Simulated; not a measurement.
GaAs under load (space group F-43m), PBE with spin-orbit coupling, rigid bands run with an electronic-structure code. Condition of this run: hydrostatic pressure of 1.2 GPa (compression positive) (the target of the relaxation). Band gap 0.51 eV, N_c = 1.89e17 cm⁻³ and N_v = 1.17e19 cm⁻³ at 300 K, conductivity masses of 0.0421 mₑ (electrons) and 0.403 mₑ (holes). Take k_BT = 0.02585 eV.

Problem. Find the intrinsic carrier density and the intrinsic Fermi level.

Solution. n_i = √(N_c N_v) exp(−E_g/2k_BT) = 1.49e18 × exp(−9.86) = 7.7e13 cm⁻³. The level lies (k_BT/2) ln(N_v/N_c) = 53 meV from mid-gap (positive towards the conduction band). Each 0.1 eV added to the gap lowers n_i by a factor of 6.9.

Problem. What thermal injection velocity √(2k_BT/πm) limits a ballistic channel?

Solution. 2.62e7 cm/s for electrons and 8.48e6 cm/s for holes, a ratio of √(m_h/m_e) = 3.09, for dilute carriers.

Rigid bands with the computed gap, which PBE puts far too low for GaAs, so the real intrinsic density is orders of magnitude smaller; masses take one relaxation time for all states. Geometry: cell and atoms relaxed with PBEsol.
